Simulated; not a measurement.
Defect: C vacancy in 4H silicon carbide with all lengths changed by +1 %, charge state +2. Computed with PBE, PAW (plane waves to 420 eV).

The input:

Input:
```yaml
crystal:
  lattice:
    - [9.37508705, 0.0, 0.0]
    - [-4.68754353, 8.11906355, 0.0]
    - [0.0, 0.0, 10.23057629]
  atoms:
    - { symbol: Si, position: [-0.0001059, -0.0007633, 0.4872426] }
    - { symbol: Si, position: [-0.0019244, 0.3333642, 0.4989319] }
    - { symbol: Si, position: [-0.0019419, 0.6643505, 0.4991576] }
    - { symbol: Si, position: [0.3346003, 0.0004662, 0.4991414] }
    - { symbol: Si, position: [0.3347973, 0.3336061, 0.4989587] }
    - { symbol: Si, position: [0.3322415, 0.6658206, 0.5000498] }
    - { symbol: Si, position: [0.6650212, 0.0005098, 0.4990344] }
    - { symbol: Si, position: [0.665971, 0.3328261, 0.5003593] }
    - { symbol: Si, position: [0.6653726, 0.6645779, 0.4990157] }
    - { symbol: Si, position: [-0.0005482, -0.0003369, 0.9992744] }
    - { symbol: Si, position: [0.0007832, 0.3352465, 1.0014459] }
    - { symbol: Si, position: [0.0004813, 0.6653062, 1.0016861] }
    - { symbol: Si, position: [0.3340555, -0.0014126, 1.0016206] }
    - { symbol: Si, position: [0.3341924, 0.3351424, 1.0014314] }
    - { symbol: Si, position: [0.3327338, 0.6661703, 1.0008417] }
    - { symbol: Si, position: [0.6636227, -0.0013538, 1.0015542] }
    - { symbol: Si, position: [0.6663139, 0.3334566, 1.0004153] }
    - { symbol: Si, position: [0.6637207, 0.6652303, 1.0014319] }
    - { symbol: Si, position: [0.23541, 0.1218514, 0.7572727] }
    - { symbol: Si, position: [0.2223125, 0.4456873, 0.7519966] }
    - { symbol: Si, position: [0.2221997, 0.7762718, 0.7521233] }
    - { symbol: Si, position: [0.5554758, 0.1123679, 0.7513768] }
    - { symbol: Si, position: [0.5557241, 0.4437618, 0.7512323] }
    - { symbol: Si, position: [0.5525983, 0.7764424, 0.7519203] }
    - { symbol: Si, position: [0.881304, 0.1167221, 0.762724] }
    - { symbol: Si, position: [0.8868682, 0.4432634, 0.7512971] }
    - { symbol: Si, position: [0.8840941, 0.7688937, 0.7563577] }
    - { symbol: Si, position: [0.1106583, 0.2223645, 0.2482063] }
    - { symbol: Si, position: [0.1103785, 0.5552482, 0.2503652] }
    - { symbol: Si, position: [0.1107498, 0.8885963, 0.2483245] }
    - { symbol: Si, position: [0.4442001, 0.2219684, 0.2500833] }
    - { symbol: Si, position: [0.4433549, 0.555242, 0.2501978] }
    - { symbol: Si, position: [0.4435654, 0.8881623, 0.2504923] }
    - { symbol: Si, position: [0.7768719, 0.2220649, 0.2501408] }
    - { symbol: Si, position: [0.7768212, 0.5552384, 0.2501313] }
    - { symbol: Si, position: [0.776887, 0.8885191, 0.2481921] }
    - { symbol: C, position: [0.0001082, 0.3337504, 0.6867486] }
    - { symbol: C, position: [0.0002503, 0.6662037, 0.6869066] }
    - { symbol: C, position: [0.3326924, -0.0016277, 0.6868948] }
    - { symbol: C, position: [0.3327233, 0.3341076, 0.6867301] }
    - { symbol: C, position: [0.3323266, 0.6661015, 0.6874971] }
    - { symbol: C, position: [0.6643727, -0.0014927, 0.6867458] }
    - { symbol: C, position: [0.6660393, 0.3331818, 0.6871341] }
    - { symbol: C, position: [0.6648437, 0.6665678, 0.6867399] }
    - { symbol: C, position: [-0.0004852, -0.000085, 0.1853833] }
    - { symbol: C, position: [-0.000791, 0.332927, 0.1876556] }
    - { symbol: C, position: [-0.0007382, 0.6666382, 0.1878519] }
    - { symbol: C, position: [0.332692, -0.0003659, 0.1877381] }
    - { symbol: C, position: [0.332769, 0.3328694, 0.1876616] }
    - { symbol: C, position: [0.332424, 0.6662555, 0.1873594] }
    - { symbol: C, position: [0.6659558, -0.0003492, 0.1877487] }
    - { symbol: C, position: [0.6661386, 0.3333049, 0.1873708] }
    - { symbol: C, position: [0.6658706, 0.6665312, 0.1876108] }
    - { symbol: C, position: [0.2217451, 0.110648, 0.9386595] }
    - { symbol: C, position: [0.2217006, 0.4439848, 0.9377067] }
    - { symbol: C, position: [0.221573, 0.7774394, 0.9378208] }
    - { symbol: C, position: [0.5549665, 0.110794, 0.9377977] }
    - { symbol: C, position: [0.5549651, 0.4445225, 0.9374634] }
    - { symbol: C, position: [0.5548779, 0.7775638, 0.937595] }
    - { symbol: C, position: [0.8880301, 0.1106245, 0.9387023] }
    - { symbol: C, position: [0.888872, 0.4443466, 0.937726] }
    - { symbol: C, position: [0.8882164, 0.7772876, 0.9386205] }
    - { symbol: C, position: [0.1114622, 0.2234523, 0.437282] }
    - { symbol: C, position: [0.1099242, 0.5548415, 0.4374934] }
    - { symbol: C, position: [0.1110992, 0.8877056, 0.4373882] }
    - { symbol: C, position: [0.4438365, 0.2215293, 0.4375062] }
    - { symbol: C, position: [0.4438867, 0.5551005, 0.4373711] }
    - { symbol: C, position: [0.4435816, 0.8880002, 0.4375993] }
    - { symbol: C, position: [0.7770415, 0.2216286, 0.4375262] }
    - { symbol: C, position: [0.7769866, 0.5552185, 0.437576] }
    - { symbol: C, position: [0.7759179, 0.8879857, 0.4372622] }
  symmetry: { detect: false }
basis:
  ecutwfc: 420
  ecutrho_ratio: 4
  xc_grid: 2
kpoints:
  mp_grid: { grid: [2, 2, 2], shift: [0.0, 0.0, 0.5] }
hamiltonian:
  xc: pbe
  dispersion: none
  pseudopotentials: { kind: paw }
total_charge: 2
scf:
  occupations: { method: fermi_dirac, width: 0.01 }
  n_extra_bands: 15
  lower_state_search: "off"
relax:
  f_tol: 0.025
  max_steps: 70
  adjacent_minimum: "off"
  escape_saddle: false
output:
  forces: true
```

What the program printed (shortened: later set-up and iteration lines, positions, band rows, forces cut):

```
Relaxation: its limit of steps is 70 (relax.max_steps)
WARN dft: RAYON_NUM_THREADS=4 ignored (pool sized by the plan → 4); use --threads N
Pseudopotentials: kind: paw
Pseudopotential: Si, paw, valence charge 4
Pseudopotential: C, paw, valence charge 4
Functional definition: PBE
Crystal: 71 atoms, lattice volume = 778.720 Å³
Basis set: ecut = 420 eV, 15215 PW (Γ), exchange–correlation on 128×128×144 points (8 copies of the dense FFT grid, shifted against one another)
Bands: 156, of which v1, the nominal top of the filled ones, is band 141 counted from 1 (140 counted from 0)
Symmetry: 1 space group operations
k-points: 4 of 8 (time reversal used)
Initial density: superposition of atomic densities (neutral atoms scaled as one to the charged cell's electrons …
Initial wavefunctions: pseudopotential atomic-orbital guess
Eigensolver: davidson
Functional: x = pbe(κ = 0.804, μ = 0.2195149727645171), c = pbe(β = 0.06672455060314922)
SCF iter   1: F=—  HF=-31702.957990 eV  |F-HF|=—  |Δ(HF+E_count)|=         —  Δρ=6.82e-3  dr2=2.35e0  ethr=1.77e-3  ⟨swp⟩=6.8  Hψ=3117  notcnv=0  defer=3
all-band conjugate gradients solve this SCF's bands
preconditioner: auto → Resta (q_TF=auto, 2.303 Å⁻¹)
SCF iter   2: F=—  HF=-31702.534890 eV  |F-HF|=—  |Δ(HF+E_count)|=   4.23e-1  Δρ=3.56e-3  dr2=6.26e-1  ethr=8.34e-4  ⟨swp⟩=3.0  Hψ=808  notcnv=0  defer=31
SCF iter   3: F=—  HF=-31702.376651 eV  |F-HF|=—  |Δ(HF+E_count)|=   1.58e-1  Δρ=1.26e-3  dr2=2.10e-2  ethr=2.22e-4  ⟨swp⟩=4.0  Hψ=1145  notcnv=0  defer=36
SCF iter   4: F=—  HF=-31702.370474 eV  |F-HF|=—  |Δ(HF+E_count)|=   6.18e-3  Δρ=4.76e-4  dr2=2.44e-3  ethr=7.46e-6  ⟨swp⟩=3.0  Hψ=1157  notcnv=0  defer=36
SCF iter   5: F=—  HF=-31702.370963 eV  |F-HF|=—  |Δ(HF+E_count)|=   4.89e-4  Δρ=1.04e-4  dr2=1.16e-4  ethr=8.65e-7  ⟨swp⟩=2.0  Hψ=1095  notcnv=0  defer=36
SCF iter   6: F=—  HF=-31702.370978 eV  |F-HF|=—  |Δ(HF+E_count)|=   1.50e-5  Δρ=4.61e-5  dr2=1.98e-5  ethr=4.11e-8  ⟨swp⟩=2.0  Hψ=1127  notcnv=0  defer=36
SCF iter   7: F=-31702.370977 eV  HF=-31702.370978 eV  |F-HF|=3.43e-7  |Δ(HF+E_count)|=   5.10e-7  Δρ=9.56e-6  dr2=1.20e-6  ethr=5.54e-9  ⟨swp⟩=4.0  Hψ=2192  notcnv=0
SCF 1 converged in 7 iterations: F = -31702.370977 eV  dr2 = 1.20e-6
relax step   1: F+E_penalty+E_count = -31702.37097740 eV  Δ(F+E_penalty+E_count) = +0.000e0 eV  Δτ_max = 0.0000 Å  (7 SCF iters, dr2 threshold 1.56e-5 eV, accepted)
density extrapolation: transplant  |δρ|_rms = 7.237e-2 e/Å³  SAD shift = 4.454e-3 e/Å³
SCF 2 converged in 4 iterations: F = -31702.528862 eV  dr2 = 3.51e-5
relax step   2: F+E_penalty+E_count = -31702.52886173 eV  Δ(F+E_penalty+E_count) = -1.579e-1 eV  Δτ_max = 0.0531 Å  (4 SCF iters, dr2 threshold 1.00e-4 eV, accepted)
density extrapolation: transplant  |δρ|_rms = 7.243e-2 e/Å³  SAD shift = 4.661e-3 e/Å³
SCF 3 converged in 4 iterations: F = -31702.587838 eV  dr2 = 2.57e-5
relax step   3: F+E_penalty+E_count = -31702.58783826 eV  Δ(F+E_penalty+E_count) = -5.898e-2 eV  Δτ_max = 0.0350 Å  (4 SCF iters, dr2 threshold 6.29e-5 eV, accepted)
density extrapolation: transplant  |δρ|_rms = 7.244e-2 e/Å³  SAD shift = 7.003e-4 e/Å³
SCF 4 converged in 5 iterations: F = -31702.589032 eV  dr2 = 2.98e-8
relax step   4: F+E_penalty+E_count = -31702.58903220 eV  Δ(F+E_penalty+E_count) = -1.194e-3 eV  Δτ_max = 0.0100 Å  (5 SCF iters, accepted)
SCF converged after 5 iterations
Stability not checked (too_few_readings)
Free energy (F): -31702.589032 eV
Harris-Foulkes:  -31702.589032 eV  (|F-HF|=5.36e-9)
Internal energy: -31702.589032 eV  (E = F + TS)
E sigma→0 (E₀):  -31702.589032 eV
Fermi energy:    9.509624 eV
--- Per-component energies (eV) ---
  E_band       = 853.359323
  E_kinetic    = 4672.120464
  E_local      = -4004.207525  (includes V_loc(G=0)·N_el)
  E_nonlocal   = 1813.762876
  E_hartree    = 1248.037876
  E_xc         = -3697.530430
  E_vxc        = -3809.290808  (∫ρ·V_xc dr)
  E_paw        = -21926.219100  (= ΣΔE_a)
  E_vpaw       = -315.098362  (= ΣTr[D̂ρ^β])
  E_aug_tail   = 0.000444  (compensation charges beyond the density's cutoff)
  E_ewald      = -9808.553636
  E_smearing   = -0.000000  (= −TS)
  E_closure    = -0.000000  (closes the sum)
  E_deformation_potential = 34.261884  (in the stress; not in F)
  Σ components = -31702.589032   (vs F -31702.589032, Δ=0.00e0)
  [band-id]    e_kinetic+e_local+e_nonlocal+2·e_hartree+e_vxc+e_vpaw+e_augmentation_tail = 853.362841   (vs E_band 853.359323, Δ=3.52e-3)
--- Band table ---
  band table: none
--- Relaxed structure (4 steps of the walk, 4 accepted, 0 SCFs on fresh bases) ---
```
